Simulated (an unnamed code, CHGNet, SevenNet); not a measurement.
Elastic constant C11 of white tin (β-Sn): levels of theory against measurement

Reference value: 75.3 GPa (measured, temperature not stated, not corrected to a static lattice; as tabulated in Blaschke (2018), arXiv:1804.01586).

### Question
What do CHGNet-r²SCAN, SevenNet-l3i5, LDA, PBE, PBEsol give, and how far is each from the reference?

### Answer

```csv
level (code),value (GPa),cell (Å³/atom),difference (%)
CHGNet-r²SCAN,46.1,33.01,-39
SevenNet-l3i5,70.3,28.37,-6.6
LDA (unnamed code),76.0,26.17,+0.9
PBE (unnamed code),56.6,28.41,-25
PBEsol (unnamed code),68.3,26.88,-9.3
```

The reference's temperature isn't stated, so close values are not ranked against it. Off by more than 25 %, or 35 % on the side where a correction would as a rule narrow the miss (bounds picked here): CHGNet-r²SCAN (-39 %).

The measured value isn't corrected to a static lattice, so vibrations enter the comparison. A static lattice is as a rule stiffer than a warm one, by over a tenth in soft solids.  Each level is taken at its own relaxed cell. CHGNet-r²SCAN's relaxation left the white-tin structure: its tetragonal cell ends with c nearly as long as a, where white tin's c is little more than half of a. Its C11 is thus that of a different, distorted structure, and its miss is first of all one of structure. The unnamed code's density-functional and Hartree–Fock values are scalar-relativistic unless marked +SOC, with PAW data made under PBE.

Machine-learned potentials (CHGNet-r²SCAN, SevenNet-l3i5) are trained on DFT data: a solid inside that data is no test of them.

Differences are worked out from the printed values.

The unnamed code is a first-principles code.
